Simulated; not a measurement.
Starting structure for a constructed model of the (110) surface of bcc W, a layer of Au in place of the third plane (bottom of the slab: a bare face, its two planes held).

```xyz
6
Lattice="2.7577 0.0000 0.0000 -0.9192 2.6000 0.0000 0.0000 0.0000 27.0000" Properties=species:S:1:pos:R:3 pbc="T T T"
W      0.9192     1.3000     8.0269
W      0.0000     0.0000    10.2786
W      0.9192     1.3000    12.5302
Au     0.0000     0.0000    14.6258
W      0.9192     1.3000    16.7214
W      0.0000     0.0000    18.9731
```

These are PBE (plane waves to 420 eV, PAW) values and carry that method's errors.

Slab: 6 atoms, 10.9 Å thick at the start with caps and adatoms (thin: gaps and levels are the slab's own); k 14x14x1, smearing 0.1 eV, dipole-corrected; 2 atoms held, the rest relaxed; start symmetry kept, larger cells not searched; no spin, no spin-orbit, no U. Held atoms (counted from 1): 1, 2.

Task: Which atoms move most when this structure relaxes, how far, and what energy is gained?

Result: the energy falls by 0.72 eV. In PBE it is, or lies within 0.01 eV a 1x1 cell of, the lowest of the 2 structures of its composition computed so far; subsurface sites and larger cells were not tried. Moves over a fifth of the largest (Å, atoms counted from 1):

```
atom    Δx    Δy    Δz
----  ----  ----  ----
W5    0.00  0.00  0.56
W6    0.00  0.00  0.44
Au4   0.00  0.00  0.25
```

Path of the relaxation:

| step | E − E_final (eV) | largest force component (eV/Å) |
|---|---|---|
| 1 | 0.724 | 3.445 |
| 2 | 0.224 | 0.996 |
| 3 | 0.069 | 0.397 |
| 4 | 0.005 | 0.073 |
| 5 | 0.000 | 0.008 |
